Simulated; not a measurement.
Defect migration in epsilon TaN: Cu-vacancy pair (Cu on one host Ta site, one Ta site vacant), neutral cell. Method: PBE, PAW (plane waves to 420 eV).

Settings: 72 host sites, the relaxed PBE lattice, a 2×2×2 k-point mesh shifted by half a step along c, smearing 0.10 eV, spin-restricted, no image-charge correction. Energies are static. Spin-orbit coupling is left out. Forms of the defect that were not tried may lie lower.

Barriers: single points on a 3×3×3 k-point mesh shifted by half a step along c at the bands' geometries.

Relaxed starting cell (atoms counted from 1):

```
CuTa34N36
1.0
   10.45455     0.00000     0.00000
   -5.22727     9.05390     0.00000
    0.00000     0.00000     8.76422
Cu Ta N
1 34 36
Cartesian
 -0.00364   0.00320  -0.25205
 -0.00345   0.00301   5.79638
 -2.63007   4.55228   0.01124
 -2.62847   4.54957   2.92473
 -2.62515   4.54384   5.84898
  5.24954   0.00300   0.01125
  5.24638   0.00303   2.92474
  5.23985   0.00303   5.84902
  2.59726   4.50768   0.01125
  2.59885   4.51040   2.92473
  2.60210   4.51605   5.84903
  2.63661   1.47394   1.48268
  2.60927   1.49820   4.37110
  2.60680   1.50173   7.31786
 -0.00348   6.03897   1.46477
 -0.00347   6.03889   4.39101
 -0.00349   6.03890   7.30996
  7.85705   1.55390   1.48268
  7.84978   1.51817   4.37110
  7.84794   1.51421   7.31783
  5.17770   6.03514   1.48262
  5.21224   6.04670   4.37110
  5.21661   6.04696   7.31784
 -0.04958   3.02494   1.48270
 -0.01498   3.01326   4.37108
 -0.01067   3.01287   7.31783
 -2.59071   7.58593   1.48265
 -2.61793   7.56178   4.37108
 -2.62041   7.55811   7.31781
  5.22372   3.02104   1.46476
  5.22377   3.02103   4.39100
  5.22378   3.02103   7.30995
  2.62990   7.50606   1.48263
  2.62253   7.54180   4.37108
  2.62064   7.54571   7.31783
  2.04949   0.00301   0.04833
  2.10848   0.00299   2.90115
  2.02027   0.00301   5.83623
 -0.57669   4.53515   0.00861
 -0.57487   4.54919   2.92459
 -0.57324   4.52881   5.85206
  7.30611   0.00299   0.02290
  7.31042   0.00305   2.91379
  7.27918   0.00302   5.85170
  4.65058   4.52482   0.00861
  4.65239   4.51081   2.92460
  4.65399   4.53109   5.85203
  1.56902   2.72664   0.02292
  1.56683   2.72287   2.91380
  1.58245   2.74991   5.85171
 -1.01915   7.28719   0.00860
 -1.00795   7.27868   2.92460
 -1.02630   7.28740   5.85205
  6.81260   2.76549   0.00861
  6.79955   2.77093   2.92460
  6.81638   2.75935   5.85207
  4.19737   7.27910   0.04828
  4.16783   7.22796   2.90113
  4.21193   7.30436   5.83630
 -1.03009   1.78113   0.04848
 -1.05944   1.83199   2.90107
 -1.01535   1.75559   5.83621
 -3.65835   6.33338   0.02290
 -3.66043   6.33710   2.91384
 -3.64480   6.30997   5.85165
  4.20806   1.77273   0.00861
  4.21930   1.78131   2.92460
  4.20093   1.77255   5.85208
  1.58542   6.29447   0.00861
  1.57236   6.28902   2.92460
  1.58911   6.30052   5.85205
```

End state 1 differs by these moves (Å; atoms that move under 0.08 Å are left out):

| atom | element | Δx | Δy | Δz |
|---|---|---|---|---|
| 1 | Cu | 0.00 | 0.00 | 3.44 |
| 2 | Ta | 0.00 | 0.00 | 0.11 |

### Question
Predict the forward and backward barriers to end state 1 from PBE, PAW.

### Answer
forward 0.88 eV, backward 0.88 eV; at the saddle point atom 1 has neighbours 6 N at 2.50; 6 Ta at 3.01 Å. The saddle point's order was not checked, and it lies on a symmetry element of the cell, where a band can be held.
